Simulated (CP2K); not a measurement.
A short convergence ladder for C (diamond with one atom displaced, R-3m, 2 atoms in the cell)

```xyz
2
Lattice="2.5349 0.0000 0.0000 1.2674 2.1953 0.0000 1.2674 0.7318 2.0697" Properties=species:S:1:pos:R:3 pbc="T T T"
C      0.0408     0.0236     0.0167
C      1.2674     0.7318     0.5174
```

Base method: PBE, GPW, DZVP-MOLOPT-SR-GTH basis, GTH-PBE potentials (GTH_POTENTIALS) in CP2K.

Base settings: CUTOFF = 400 Ry; REL_CUTOFF = 50 Ry; SMEAR/METHOD = FERMI_DIRAC; ELECTRONIC_TEMPERATURE = 116.05 K; KPOINTS/SCHEME = MONKHORST-PACK 4 4 4; GAMMA_CENTERED = T; XC_FUNCTIONAL = PBE; C/BASIS_SET = DZVP-MOLOPT-SR-GTH-q4; C/POTENTIAL = GTH-PBE-q4; METHOD = GPW.

**The setting basis**

Level of the last step: DFT PBE, GPW, TZV2P-MOLOPT-PBE-GTH basis, GTH-PBE potentials (POTENTIAL_UZH).

Moved along: C/BASIS_SET, METHOD, C/POTENTIAL. The two pob sets are all-electron GAPW runs (non-relativistic), the others GPW with GTH potentials, so steps to and from the pob rows mix the change of basis with that of the potential and method.

The second cell is the first with its lattice scaled by 0.98.

The mesh stays at the base's, so the ladder's end is converged at best in this setting alone.

The sets are ordered by size and need not be nested.

Only quantities that move along the ladder and can be compared are tabulated.

| basis (functions) | energy of the compressed cell less the first (meV/atom) | pressure (GPa) | largest difference of a force vector from the last step's (eV/Å) |
|---|---|---|---|
| SZV-MOLOPT-SR-GTH-q4 (8) | 35.87 | 1.48 | 0.480 |
| SZV-MOLOPT-GTH-q4 (8) | 43.57 | 5.08 | 0.488 |
| DZVP-MOLOPT-PBE-GTH-q4 (26) | 27.16 | -0.86 | 0.036 |
| DZVP-MOLOPT-SR-GTH-q4 (26) | 25.69 | -1.54 | 0.024 |
| pob-DZVP-rev2 (28) | 26.73 | -1.51 | 0.086 |
| TZVP-MOLOPT-PBE-GTH-q4 (34) | 27.28 | -0.82 | 0.030 |
| pob-TZVP-rev2 (36) | 24.08 | -2.37 | 0.001 |
| TZV2P-MOLOPT-PBE-GTH-q4 (58) | 22.33 | -2.90 | 0.000 |

Forces within 0.005 eV/Å of the last step: only pob-TZVP-rev2 (36); the step before is off by 0.030 eV/Å. As pob-TZVP-rev2 is an all-electron run and the last step is not, this agreement alone does not show that the forces are converged with the basis.

Coarsest basis (functions) that holds the energy of the compressed cell less the first within 2 meV/atom: not settled: the last two steps still differ by 1.7 meV/atom, over half the tolerance, so the ladder does not show it.

Coarsest basis (functions) that holds the pressure within 1 GPa: not settled: the last two steps still differ by 0.53 GPa, over half the tolerance, so the ladder does not show it.

Two neighbours can agree and both be off: DZVP-MOLOPT-SR-GTH-q4 (26) and pob-DZVP-rev2 (28) differ by 0.03 GPa in the pressure, yet lie about 1.4 GPa from the last step.

On the base run: the starting cell has typed, rounded lattice constants, without a prior relaxation at this level. Its lattice was rescaled by up to half a per cent. One atom was moved a little off its site on purpose. Values carry the incompleteness of an atom-centred basis. In the base run, forces exceed 1 eV/Å.
